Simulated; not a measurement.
Starting structure for the (115) surface of silicon, from a spin-polarised start, 2 pairs of surface atoms bonded, H on both atoms of one pair (paired Si at depth 1.1 Å) alone (bottom of the slab: built like the top, H on every dangling bond, free).

```yaml
crystal:
  lattice:
    - [7.73575, 0.00000, 0.00000]
    - [1.93394, 10.04903, 0.00000]
    - [0.00000, 0.00000, 30.50000]
  atoms:
    - { symbol: Si, position: [0.10077, 0.00000, 0.31448] }
    - { symbol: Si, position: [0.39923, 0.00000, 0.31448] }
    - { symbol: Si, position: [0.44444, 0.22222, 0.34037] }
    - { symbol: Si, position: [0.94444, 0.22222, 0.34037] }
    - { symbol: Si, position: [0.19336, 0.62963, 0.34900] }
    - { symbol: Si, position: [0.49182, 0.62963, 0.34900] }
    - { symbol: Si, position: [0.53704, 0.85185, 0.37488] }
    - { symbol: Si, position: [0.03704, 0.85185, 0.37488] }
    - { symbol: Si, position: [0.18519, 0.25926, 0.38351] }
    - { symbol: Si, position: [0.68519, 0.25926, 0.38351] }
    - { symbol: Si, position: [0.62963, 0.48148, 0.40940] }
    - { symbol: Si, position: [0.12963, 0.48148, 0.40940] }
    - { symbol: Si, position: [0.27778, 0.88889, 0.41803] }
    - { symbol: Si, position: [0.77778, 0.88889, 0.41803] }
    - { symbol: Si, position: [0.72222, 0.11111, 0.44391] }
    - { symbol: Si, position: [0.22222, 0.11111, 0.44391] }
    - { symbol: Si, position: [0.37037, 0.51852, 0.45254] }
    - { symbol: Si, position: [0.87037, 0.51852, 0.45254] }
    - { symbol: Si, position: [0.81481, 0.74074, 0.47843] }
    - { symbol: Si, position: [0.31481, 0.74074, 0.47843] }
    - { symbol: Si, position: [0.46296, 0.14815, 0.48706] }
    - { symbol: Si, position: [0.96296, 0.14815, 0.48706] }
    - { symbol: Si, position: [0.90741, 0.37037, 0.51294] }
    - { symbol: Si, position: [0.40741, 0.37037, 0.51294] }
    - { symbol: Si, position: [0.55556, 0.77778, 0.52157] }
    - { symbol: Si, position: [0.05556, 0.77778, 0.52157] }
    - { symbol: Si, position: [0.00000, 0.00000, 0.54746] }
    - { symbol: Si, position: [0.50000, 0.00000, 0.54746] }
    - { symbol: Si, position: [0.64815, 0.40741, 0.55609] }
    - { symbol: Si, position: [0.14815, 0.40741, 0.55609] }
    - { symbol: Si, position: [0.09259, 0.62963, 0.58197] }
    - { symbol: Si, position: [0.59259, 0.62963, 0.58197] }
    - { symbol: Si, position: [0.74074, 0.03704, 0.59060] }
    - { symbol: Si, position: [0.24074, 0.03704, 0.59060] }
    - { symbol: Si, position: [0.18519, 0.25926, 0.61649] }
    - { symbol: Si, position: [0.68519, 0.25926, 0.61649] }
    - { symbol: Si, position: [0.83333, 0.66667, 0.62512] }
    - { symbol: Si, position: [0.33333, 0.66667, 0.62512] }
    - { symbol: Si, position: [0.27778, 0.88889, 0.65100] }
    - { symbol: Si, position: [0.77778, 0.88889, 0.65100] }
    - { symbol: Si, position: [0.92593, 0.29630, 0.65963] }
    - { symbol: Si, position: [0.42593, 0.29630, 0.65963] }
    - { symbol: Si, position: [0.26960, 0.51852, 0.68552] }
    - { symbol: Si, position: [0.97114, 0.51852, 0.68552] }
    - { symbol: Si, position: [0.01852, 0.92593, 0.69415] }
    - { symbol: Si, position: [0.51852, 0.92593, 0.69415] }
    - { symbol: Si, position: [0.36219, 0.14815, 0.72987] }
    - { symbol: Si, position: [0.06373, 0.14815, 0.71020] }
    - { symbol: H, position: [0.05354, 0.97582, 0.26856] }
    - { symbol: H, position: [0.45856, 0.97582, 0.26856] }
    - { symbol: H, position: [0.42130, 0.31479, 0.30263] }
    - { symbol: H, position: [0.92130, 0.31479, 0.30263] }
    - { symbol: H, position: [0.14613, 0.60545, 0.30308] }
    - { symbol: H, position: [0.55115, 0.60545, 0.30308] }
    - { symbol: H, position: [0.31683, 0.54270, 0.73144] }
    - { symbol: H, position: [0.91182, 0.54270, 0.73144] }
```

These are PBE (plane waves to 420 eV, PAW) values and carry that method's errors.

Model: 56-atom slab, 14.1 Å thick at the start with caps and adatoms, 4x3x1 mesh, Fermi-Dirac 0.025 eV, dipole correction, 8 atoms held, the rest relaxed; no symmetry held; spin-polarised from one start with parallel moments (other orders not tried), no spin-orbit, no U. Held atoms (counted from 1): 21, 22, 23, 24, 25, 26, 27, 28.

Q: Which atoms move most when this structure relaxes, how far, and what energy is gained?

A: the energy falls by 2.78 eV. The run ends with a moment of 0.0 μB a cell. In PBE it is, or lies within 0.01 eV a 1x1 cell of, the lowest of the 2 structures of its composition computed so far; larger cells were not tried. Moves over a fifth of the largest (Å, atoms counted from 1):

```
atom     Δx     Δy     Δz
----  -----  -----  -----
Si46  -0.09   0.38  -0.45
Si48   0.16  -0.31  -0.39
Si47   0.12   0.00  -0.33
Si45   0.03  -0.19   0.25
H55    0.21   0.14  -0.20
H49   -0.20  -0.10   0.20
H53   -0.20  -0.10   0.20
H50    0.16  -0.13   0.18
H54    0.13  -0.08   0.15
H56   -0.12   0.07  -0.13
Si5   -0.07   0.04   0.15
Si39  -0.12  -0.12   0.01
Si43   0.09  -0.03  -0.14
Si1   -0.06   0.04   0.14
Si2    0.04   0.01   0.13
Si6    0.05   0.03   0.13
Si40   0.09   0.07   0.06
Si13   0.00   0.04   0.12
```

Path of the relaxation:

| step | E − E_final (eV) | largest force component (eV/Å) |
|---|---|---|
| 1 | 2.777 | 1.840 |
| 2 | 0.908 | 1.124 |
| 3 | 0.357 | 0.584 |
| 4 | 0.085 | 0.376 |
| 5 | 0.011 | 0.136 |
| 6 | 0.002 | 0.049 |
| 8 | 0.000 | 0.023 |
